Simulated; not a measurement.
**Refining one setting for Ga2O3 (P1, 10 atoms in the cell)**

```xyz
10
Lattice="6.1402 -1.5238 0.0000 6.1402 1.5238 0.0000 -1.3841 0.0000 5.6504" Properties=species:S:1:pos:R:3 pbc="T T T"
Ga     3.1823     0.0221     3.8609
Ga     7.6825     0.0027     1.7796
Ga    10.8655    -0.0500     1.1839
Ga     0.0209     0.0047     4.4559
O      5.1478     0.0670     4.2333
O      5.8057    -0.0232     1.3648
O      9.5671     0.0127     2.4503
O      1.3576    -0.0156     3.2812
O      1.8103    -0.0634     0.6160
O      9.0421     0.0431     5.0260
```

Method of the run: HSE06, PAW files made with PBE (plane waves).

The starting cell comes from a database of computed structures (which also holds hypothetical and non-ambient phases and stackings), without a prior relaxation at this level. Its atoms were displaced at random from the sites of space group no. 12. In the base run, forces exceed 1 eV/Å. The program's pressure includes its estimate of the finite-basis (Pulay) stress.

Held fixed: basis.ecutwfc = 420 eV; hamiltonian.xc = hse06; hamiltonian.pseudopotentials = {kind: paw} (the program's default PAW files); scf.occupations.method = fixed.

ΔF is the free energy per atom less that of the last row (5 5 3).

| kpoints.mp_grid.grid | ΔF (meV/atom) | pressure (GPa) | largest force (eV/Å) | gap on the mesh (eV) | k-points |
|---|---|---|---|---|---|
| 2 2 1 | 181.5 | 2.09 | 2.371 | 4.010 | 4 |
| 3 3 2 | 10.6 | 0.42 | 2.309 | 3.963 | 10 |
| 4 4 2 | 3.1 | 0.35 | 2.308 | 3.964 | 20 |
| 4 4 3 | 1.03 | 0.35 | 2.305 | 3.956 | 26 |
| 5 5 3 | 0.00 | 0.35 | 2.305 | 3.956 | 38 |

Energy within 5 meV/atom of the last row: from kpoints.mp_grid.grid = 4 4 2 on; the one before it is off by 11 meV/atom.

Largest force within 0.01 eV/Å of the last row: from kpoints.mp_grid.grid = 3 3 2 on; the one before it is off by 0.066 eV/Å. The value it settles on is 2.305 eV/Å at this level of theory and with the other settings as held.

The gap is read on the k-point mesh of the run and can differ from the gap over the whole zone at this level.

Keys are those of the program.
